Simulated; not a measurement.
Base system: Rh in the fcc (Cu type) structure (space group Fm-3m, No. 225; a = 3.8301 Å).

(Cell as relaxed with PBE.)

Levels (PAW): PBE (420 eV, without spin-orbit coupling); r2SCAN (500 eV, no SOC).

Each level relaxes its own structure.

```
base                      PBE    r2SCAN
-------------------  --------  --------
volume per atom      14.05 Å³  13.72 Å³
lattice parameter a   3.830 Å   3.800 Å
band gap                 zero      zero
```

The change: a fraction x = 0.333 of the Rh sites is given to Ir, ordered in a cell of 3 atoms (starting symmetry P-3m1) and fully relaxed.

```csv
quantity,PBE,r2SCAN
shortest interatomic distance,2.713 Å,(withheld)
mixing energy (to 0.01 eV only: unlike meshes or grids),-0.02 eV/atom,(withheld)
deviation of the volume from the linear (Vegard-type) interpolation,0.0 %,(withheld)
```

Problem. Given the PBE results, estimate those of r2SCAN.

Solution. 
- shortest interatomic distance, r2SCAN: 2.694 Å
- mixing energy (to 0.01 eV only: unlike meshes or grids), r2SCAN: -0.02 eV/atom
- deviation of the volume from the linear (Vegard-type) interpolation, r2SCAN: 0.0 %

PBE's shortest interatomic distance lies 0.019 Å above r2SCAN's (0.7 %); the two agree on the mixing energy and deviation of the volume from the linear. Neither level is exact; r2SCAN is the comparison here, not a measurement.

These are small ordered cells, not random alloys; other orderings at the same x differ. Whether these cells are dynamically stable was not tested. All final runs are without spin polarisation. An odd electron count without spin: IrRh2.
